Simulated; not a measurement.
BaTiO3: response to strain

Start from BaTiO3 (space group P4mm, No. 99; a = 3.955 Å, c = 4.046 Å). Axes: x, y, z lie along a, b, c of the conventional cell.

Strains are applied to the cell and any free atomic positions relax; under biaxial strain the out-of-plane vector relaxes too; under stress the whole cell relaxes.

Level of theory: PBEsol, PAW, cutoff 420 eV, without spin-orbit coupling, earlier PAW set.

Notes on the quantities. energy relative to the base: free energy F.

```json
[
 {"case": "base", "band gap": "1.85 eV", "energy relative to the base": "0 meV/atom", "smallest direct gap": "2.22 eV", "volume per atom": "12.66 Å³"},
 {"case": "biaxial strain −2.04 %, plane normal [001], relaxed out of plane", "band gap": "1.90 eV", "energy relative to the base": "+10 meV/atom", "smallest direct gap": "2.47 eV", "volume per atom": "12.55 Å³"},
 {"case": "biaxial strain −1.40 %, plane normal [001], relaxed out of plane", "band gap": "1.88 eV", "energy relative to the base": "+4.7 meV/atom", "smallest direct gap": "2.39 eV", "volume per atom": "12.56 Å³"},
 {"case": "biaxial strain −1.04 %, plane normal [001], relaxed out of plane", "band gap": "1.88 eV", "energy relative to the base": "+2.6 meV/atom", "smallest direct gap": "2.34 eV", "volume per atom": "12.58 Å³"},
 {"case": "isotropic strain −3.56 %", "band gap": "1.92 eV", "energy relative to the base": "+79 meV/atom", "smallest direct gap": "–", "volume per atom": "11.36 Å³"},
 {"case": "isotropic strain −2.90 %", "band gap": "1.97 eV", "energy relative to the base": "+51 meV/atom", "smallest direct gap": "2.02 eV", "volume per atom": "11.59 Å³"},
 {"case": "uniaxial stress, 8 GPa compression along z", "band gap": "1.76 eV", "energy relative to the base": "+11 meV/atom", "smallest direct gap": "1.83 eV", "volume per atom": "12.36 Å³"},
 {"case": "tensor shear ε_yz = −2.49 %", "band gap": "2.02 eV", "energy relative to the base": "+9.6 meV/atom", "smallest direct gap": "2.31 eV", "volume per atom": "12.65 Å³"}
]
```

Under 8 GPa along z the polar distortion vanishes and the cell relaxes to non-polar P4/mmm. The atoms started with no in-plane displacement, so a lower state polarised in the plane was not tried, and this row's gap and energy belong to the non-polar structure. Stability under load was not tested beyond the relaxation. The final runs are not spin-polarised.
